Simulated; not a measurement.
# Pressure series in CsPbBr3

Consider CsPbBr3 in the cubic perovskite structure (space group Pm-3m, No. 221; a = 5.8721 Å).

Cell and atoms are relaxed at each pressure.

Calculations: PBEsol/PAW, scalar-relativistic without spin-orbit coupling, earlier PAW set.

Notes on the quantities. enthalpy: H = E + PV relative to the base's energy.

```tsv
case	enthalpy	band gap	shortest interatomic distance
base	–	1.44 eV	2.936 Å
pressure −2 GPa	-0.53 eV/atom	1.87 eV	3.061 Å
pressure −1 GPa	-0.26 eV/atom	…	…
pressure 3 GPa	+0.72 eV/atom	0.93 eV	2.833 Å
pressure 7 GPa	+1.58 eV/atom	0.37 eV	2.745 Å
pressure 15 GPa	+3.13 eV/atom	zero	2.635 Å
pressure 30 GPa	+5.67 eV/atom	zero	2.512 Å
pressure 50 GPa	+8.63 eV/atom	zero	…
pressure 75 GPa	+11.94 eV/atom	zero	…
```

**Question.** Complete the table.

**Answer.** 
- pressure −1 GPa, band gap: 1.64 eV
- pressure −1 GPa, shortest interatomic distance: 2.988 Å
- pressure 50 GPa, shortest interatomic distance: 2.411 Å
- pressure 75 GPa, shortest interatomic distance: 2.328 Å

A case with no gap was solved on a k-mesh chosen for an insulator, which is coarse for it. With Pb present, leaving out spin-orbit coupling can change the band edges. Load acts through the strain it causes; cell and atoms are relaxed under it. No phonon test of stability was made. Competing high-pressure phases were not computed. The final runs are not spin-polarised. Many cubic perovskites are stable only at high temperature; tilts and polar distortions were not tested. This is not the structure that CsPbBr3 has at room temperature and ambient pressure. The zero or small gap of CsPbBr3 under pressure 15 GPa, CsPbBr3 under pressure 30 GPa and CsPbBr3 under pressure 50 GPa can change with the level of theory.
